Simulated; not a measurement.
**Input and output of a self-consistent single point for SnO (P4mm, 4 atoms in the cell) (unnamed code)**

Method: PBEsol, PAW files made with PBE (plane waves; the unnamed code).

Input:

Unnamed-code input:
```yaml
# SnO
crystal:
  lattice:
    - [3.78100000, 0.00000000, 0.00000000]
    - [0.00000000, 3.78100000, 0.00000000]
    - [0.00000000, 0.00000000, 4.81580000]
  atoms:
    - { symbol: Sn, position: [0.50000000, 0.00000000, 0.77238200] }
    - { symbol: Sn, position: [0.00000000, 0.50000000, 0.23800000] }
    - { symbol: O, position: [0.50000000, 0.50000000, 0.00000000] }
    - { symbol: O, position: [0.00000000, 0.00000000, 0.00000000] }
basis:
  ecutwfc: 30.9 Ry
kpoints:
  mp_grid: { grid: [7, 7, 5] }
hamiltonian:
  xc: pbesol
  pseudopotentials: { paw: { folder: ./paw }, kind: paw }
scf:
  occupations: { method: fermi_dirac, width: 0.0015 Ry }
output:
  forces: true
  eigenvalues: true
  stress: true
```

The program printed (abridged):

```
WARN dft: RAYON_NUM_THREADS=1 ignored (pool sized by the plan → 1); use --threads N
Pseudopotentials: kind: paw
Pseudopotential: Sn, paw, valence charge 14
Pseudopotential: O, paw, valence charge 6
Crystal: 4 atoms, lattice volume = 68.846 Å³
Basis set: ecut = 420.4159175005146 eV, 1329 PW (Γ), exchange–correlation on 54×54×72 points (8 copies of the dense FFT grid, shifted against one another)
Bands: 24, of which v1, the nominal top of the filled ones, is band 20 counted from 1 (19 counted from 0)
Symmetry: 8 space group operations
Space group: P4mm (ITA 99), of the structure as read, at distance tolerance 4.1e-5 Å
k-points: 30 of 245 (time reversal used)
PAW frozen core: Sn, regenerated for the run's functional, and the local potential with it
PAW frozen core: O, regenerated for the run's functional, and the local potential with it
Initial density: superposition of atomic densities (chi_scale 0.1, normalization cell, long waves kept (reshape's long-wave potential 0.16 eV rms))
Initial wavefunctions: pseudopotential atomic-orbital guess
Eigensolver: davidson
Functional: x = pbesol(κ = 0.804, μ = 0.12345679012345678), c = pbesol(β = 0.046)
SCF iter   1: F=—  HF=-13022.162427 eV  |F-HF|=—  |Δ(HF+E_count)|=         —  Δρ=5.13e-2  dr2=2.45e0  ethr=3.10e-3  ⟨swp⟩=6.1  Hψ=3396  notcnv=0
all-band conjugate gradients solve this SCF's bands
preconditioner: auto → Resta (q_TF=auto, 2.492 Å⁻¹)
SCF iter   2: F=—  HF=-13021.627382 eV  |F-HF|=—  |Δ(HF+E_count)|=   5.35e-1  Δρ=2.13e-2  dr2=4.59e-1  ethr=3.10e-3  ⟨swp⟩=3.4  Hψ=1745  notcnv=0
SCF iter   3: F=—  HF=-13021.536067 eV  |F-HF|=—  |Δ(HF+E_count)|=   9.13e-2  Δρ=6.51e-3  dr2=2.56e-2  ethr=1.15e-3  ⟨swp⟩=3.0  Hψ=1640  notcnv=0
SCF iter   4: F=—  HF=-13021.536653 eV  |F-HF|=—  |Δ(HF+E_count)|=   5.86e-4  Δρ=1.77e-3  dr2=2.41e-3  ethr=6.39e-5  ⟨swp⟩=3.1  Hψ=1649  notcnv=0
SCF iter   5: F=—  HF=-13021.536768 eV  |F-HF|=—  |Δ(HF+E_count)|=   1.15e-4  Δρ=4.63e-4  dr2=1.58e-4  ethr=6.02e-6  ⟨swp⟩=2.0  Hψ=1055  notcnv=0
SCF iter   6: F=—  HF=-13021.536910 eV  |F-HF|=—  |Δ(HF+E_count)|=   1.42e-4  Δρ=9.49e-5  dr2=6.58e-6  ethr=3.95e-7  ⟨swp⟩=2.0  Hψ=964  notcnv=0
SCF iter   7: F=—  HF=-13021.536922 eV  |F-HF|=—  |Δ(HF+E_count)|=   1.13e-5  Δρ=3.28e-5  dr2=7.55e-7  ethr=1.64e-8  ⟨swp⟩=2.2  Hψ=1146  notcnv=0
SCF iter   8: F=-13021.536922 eV  HF=-13021.536922 eV  |F-HF|=1.43e-8  |Δ(HF+E_count)|=   4.58e-8  Δρ=7.15e-6  dr2=3.38e-8  ethr=2.50e-10  ⟨swp⟩=6.8  Hψ=3521  notcnv=0
SCF 1 converged in 8 iterations: F = -13021.536922 eV  dr2 = 3.38e-8
SCF converged after 8 iterations
Free energy (F): -13021.536922 eV
Harris-Foulkes:  -13021.536922 eV  (|F-HF|=1.43e-8)
Internal energy: -13021.536919 eV  (E = F + TS)
E sigma→0 (E₀):  -13021.536920 eV
Entropy (-TS):   -0.000003 eV (-0.001 meV/atom)
Fermi energy:    10.354238 eV
--- Per-component energies (eV) ---
  E_band       = -179.816575
  E_kinetic    = 674.488445
  E_local      = -2997.169164  (includes V_loc(G=0)·N_el)
  E_nonlocal   = 400.113908
  E_hartree    = 1409.408115
  E_xc         = -391.580188
  E_vxc        = -343.219765  (∫ρ·V_xc dr)
  E_paw        = -8905.546161  (= ΣΔE_a)
  E_vpaw       = -732.852887  (= ΣTr[D̂ρ^β])
  E_aug_tail   = 0.002041  (compensation charges beyond the density's cutoff)
  E_ewald      = -3211.894169
  E_core_change = 0.640255  (= ΣΔE_core)
  E_smearing   = -0.000003  (= −TS)
  E_closure    = -0.000000  (closes the sum)
  Σ components = -13021.536922   (vs F -13021.536922, Δ=0.00e0)
--- Forces (eV/Å), atoms counted from 1 ---
  atom   1  Sn     0.00000000     0.00000000    -0.98404929
  atom   2  Sn    -0.00000000     0.00000000     0.59964277
  atom   3  O     -0.00000000     0.00000000     0.19220972
  atom   4  O      0.00000000     0.00000000     0.19220972
  max |Σ_I F_I| component: 1.29e-5 eV/Å
--- Stress (GPa, compression-positive) ---
        3.405401       0.000000       0.000000
        0.000000       3.405401       0.000000
        0.000000       0.000000       3.138064
  P = ⅓ Tr σ = 3.3163 GPa (33.163 kbar)
  The stress holds the Pulay correction. Without it, at fixed plane waves, as pw.x and ABINIT print it: P = 3.0976 GPa
--- Band table (eV; the first three rows and the last of 30) ---
  k-point 0: bands = ["-11.9041", "-11.3689", "-11.3689", "-11.3631", "-11.3162", "-11.3069", "-11.2604", "-11.2330", "-11.2177", "-11.2177", "-10.3399", "-7.4137", "2.2829", "3.5150", "3.5399", "3.5399", "6.5061", "6.7388", "6.7388", "10.1754", [...]
  k-point 1: bands = ["-11.8987", "-11.3687", "-11.3604", "-11.3604", "-11.3129", "-11.3048", "-11.2633", "-11.2363", "-11.2274", "-11.2274", "-10.3255", "-7.4139", "1.5241", "3.5771", "3.5771", "4.6839", "6.4823", "6.7342", "6.7342", "9.8200", [...]
  k-point 2: bands = ["-11.8896", "-11.3780", "-11.3432", "-11.3432", "-11.3069", "-11.3003", "-11.2690", "-11.2465", "-11.2465", "-11.2423", "-10.3020", "-7.4142", "0.9011", "3.6390", "3.6390", "6.4445", "6.4693", "6.7253", "6.7253", "8.5038", [...]
  k-point 29: bands = ["-11.8178", "-11.8015", "-11.3449", "-11.3173", "-11.2996", "-11.2776", "-11.2431", "-11.2430", "-11.2344", "-11.1919", "-8.4947", "-8.3466", "0.8171", "1.0176", "4.1326", "4.4406", "7.1761", "7.4121", "7.6030", "7.7744", [...]
```

The run converged in 8 iterations.

The starting cell has typed, rounded lattice constants, without a prior relaxation at this level. Its lattice was rescaled by up to half a per cent. One atom was moved a little off its site on purpose. With a pressure of about 3 GPa the cell is away from its equilibrium volume at this level. The unnamed code's pressure includes its estimate of the finite-basis (Pulay) stress.
